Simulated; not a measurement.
Subject: the energy of the reaction as written. Reaction: cell A → 24 HfSiO4 (I4₁/amd). The sign is products less reactants.

Cell A: an amorphous model of composition Hf24Si24O96, 5.66 g/cm³, volume and shape relaxed; spin state with PBE: run without spin, k-point mesh 3×3×3.
```xyz
144
Lattice="12.3732 0.0622 -0.1405 0.0622 12.2897 -0.0259 -0.1405 -0.0259 12.5229" Properties=species:S:1:pos:R:3 pbc="T T T"
Hf     3.1318     4.5834     7.6825
Hf     3.8486     7.9775     0.7134
Hf     5.6699     7.8793     3.4757
Hf     1.5164    12.0742     3.7672
Hf    10.2692    11.1481     9.0699
Hf     1.9248     2.1796    10.7701
Hf     3.5669     5.5499     3.8450
Hf     5.7614     5.8948     6.1576
Hf     2.0336     7.4491    10.2566
Hf     0.3096     0.1451     7.9960
Hf     7.2210     1.0401     8.8107
Hf     0.2795     4.6817     9.0291
Hf     7.6442     4.8568     2.4719
Hf    10.7138     4.9667     4.3850
Hf     8.1611     0.3167    12.0704
Hf     8.7985     6.5055     8.7086
Hf    10.3108     2.5929     9.8657
Hf     9.2518     0.2038     6.1106
Hf    10.8253    11.5298     2.2276
Hf     3.3030     9.2033     5.4672
Hf     4.8408     4.7321     0.0172
Hf     6.1477     1.7053     2.0290
Hf    12.4627     9.9512     5.7032
Hf     9.0663     8.7949    11.0624
O      8.7689     1.3894    10.5722
O     10.6185     8.8511    12.2135
O      1.4918     2.5473     2.2445
O      5.8447     7.3290     7.6502
O     11.4678     5.4456     2.6374
O      9.0997     6.6457    10.8323
O     11.0507     0.7240     9.2181
O     11.8898    10.8388     3.9548
O      9.9078    11.9490     0.4667
O      2.0203     3.5522     9.1231
O      0.8765     5.6593    10.7925
O      1.6189    11.2742    11.8914
O     10.5378     1.8907     6.1991
O      2.6777    10.1531     9.7015
O      2.4159    11.7685     1.9850
O      6.9419     2.9210     3.5555
O     10.9469     5.8798     0.0327
O     12.4054     7.5888     1.3951
O      4.1853     1.9557     1.9299
O      6.2628     2.6925     9.0340
O      9.6023     4.0775    10.9961
O      3.7697     8.4408    11.1655
O      6.8225     9.8327     7.3323
O      5.1070     4.8228     8.1046
O      5.6454     6.5914     0.1142
O      1.9393    10.2429     4.5145
O      3.1553     2.7658     6.7018
O      1.1829     5.4276     7.1080
O      5.2434     1.9699     5.2498
O      2.9139     0.8225     4.7066
O      8.9093     2.4627     8.2016
O      9.5016     4.2573     5.9553
O      9.0049    11.0808     4.8195
O     10.3692     8.9595     9.2704
O     -0.0810     3.1039    10.3211
O      1.4472     8.0840     5.9754
O      5.4765     4.4545    10.7714
O      4.2700    10.2912     6.7762
O      4.7113     9.8479     3.9251
O      8.7211    11.9712     7.9335
O      6.0775    -0.0993     2.9271
O      9.3581     3.6534     2.8163
O      8.4428     5.2800     0.6194
O      1.2743    11.0166     6.9406
O      6.8935     7.4591     5.1101
O      0.8553     8.3581    11.7384
O     11.6871     6.4287     5.3315
O      3.8967     5.2407     5.8998
O      0.8020     1.6970    12.3587
O      6.2185    11.4693     5.3905
O      5.3366     9.4203     9.3766
O      5.6313     8.7627     1.3773
O     10.9467     6.4821     8.5854
O      0.0275    10.7591     9.6171
O      8.7337     6.8160     6.7403
O      6.1656     3.8713     1.2461
O      3.8965     7.1310     2.5218
O      8.9640    10.8264    10.6073
O      7.8146     1.6179     5.8208
O      7.2069     6.9941     2.2016
O      7.1324     9.7206     3.5530
O      7.7488     8.2081     9.2461
O      1.7416     5.9797     4.4612
O     10.9295     3.7942     8.1588
O      6.7174     4.1336     5.9535
O      7.5967     8.4295    12.3471
O      0.2131    10.1576     1.1502
O      9.2846     8.4758     4.6439
O      5.6859     5.6372     3.8496
O      0.5491     1.9294     7.1832
O      8.3374     1.8405     1.1126
O      7.5413     5.0591     9.0174
O      3.4715     4.5031     1.9091
O      0.6449     7.9499     8.9744
O      3.2651     3.3262     4.0645
O      9.5405     9.9896     2.4544
O      0.9130     5.0615     0.8996
O     11.3661     8.7571     6.9067
O      5.8087     0.0299     7.8337
O      0.0686     0.3902     2.0983
O      2.6751     3.8203    11.8756
O      4.2900     7.5070     5.0235
O      6.1535     0.6403     0.2417
O      1.6164     0.3767     9.6650
O      2.7087     9.4377     1.0938
O     11.0748    11.5036     6.9516
O      8.8015     5.9333     4.0881
O     11.1344     2.5204     1.1941
O      2.9036     6.2632    12.2490
O      4.5797    11.0311    11.4001
O      6.4492     0.1849    10.4740
O      0.1208     0.9101     4.8014
O      9.9110     0.9284     3.0298
O     12.0836     3.6059     4.9193
O      3.8657     1.3413    11.1186
O      2.8650     6.1806     9.0395
Si     5.0752     0.3019    11.4056
Si     0.3032     1.8174     1.3267
Si     4.1602     9.8270    10.3928
Si     1.7904    10.7507     0.9168
Si     9.7068     2.2286     2.0486
Si     9.3877     5.3997    11.9281
Si     3.0491     2.9933     2.4299
Si    11.9823     6.0119     1.2587
Si    11.4768     8.0641     8.3629
Si     6.1192     4.2799     9.2679
Si     3.6222     2.1644     5.2951
Si     0.9121     6.4697     5.7744
Si     6.7385     7.6616     0.7741
Si     8.4989     7.1538     5.1686
Si    12.1523     2.1778     5.6154
Si     1.4626    11.1249    10.2952
Si     5.9849    10.9256     3.8907
Si     8.7867     9.7986     3.8447
Si     5.7461    11.0050     6.8831
Si    12.2826     8.7370     0.2324
Si     9.8287     3.1905     7.0532
Si     1.7057     5.1310    12.1301
Si     6.3966     8.6477     8.3743
Si     6.7137     2.6926     5.2059
```

Reference: HfSiO4 (I4₁/amd), 12 atoms in the cell; this is a cell whose start was taken from, or built on, an entry of a structure database, and that this text hasn't matched to a measured one, k-point mesh 8×8×8 on the run's own vectors.
```
HfO4Si
1.0
   -3.32268     3.32268     3.00715
    3.32268    -3.32268     3.00715
    3.32268     3.32268    -3.00715
Hf Si O
2 2 8
Cartesian
  0.00000   0.00000   0.00000
  0.00000   3.32268   1.50358
  3.32268   0.00000   1.50358
  0.00000   0.00000   3.00715
  3.32268   2.09862  -1.08901
  4.54673   0.00000   0.41457
  0.00000   1.22405   1.91814
  2.09862   0.00000   0.41457
  3.32268   1.22405   2.59259
  1.22405   0.00000   4.09616
  3.32268  -1.22405   2.59259
  2.09862   3.32268   1.08901
```

All numbers come from an electronic-structure code, plane waves with PAW, the program's default PAW set, cutoff 420 eV, 500 eV for r2SCAN. The structures are at rest with PBE; other levels are single points on them. Neutral cells; Fermi-Dirac smearing of at most 0.05 eV in the solids, energies taken to zero width. The lattices are those relaxed with PBE, so at other levels the solids can be strained, which adds to the spread. Larger cells are relaxed on a coarser mesh till forces fall under 0.03 eV/Å, which some starts already meet. A dispersion term (D3(BJ), or D4 for r2SCAN) was computed beside these levels and is taken off wherever the name lacks it. The PAW files were made for PBE and serve at the other functionals too. Space groups of crystals are read within 0.01 Å. No zero-point or thermal terms. Cells are local rest points, mostly with their start's symmetry. The runs are scalar-relativistic, without spin-orbit coupling. No correction for cell size.

Problem. What value does PBE give?

Solution. -25.03 eV, for cell A → 24 HfSiO4 (I4₁/amd).

Problem. How does the value move with the functional?

Solution. 
| Functional | value (eV) | less PBE |
|---|---|---|
| r2SCAN | -31.00 | -5.97 |

The levels shown span 5.97 eV, from r2SCAN (-31.00) to PBE (-25.03).
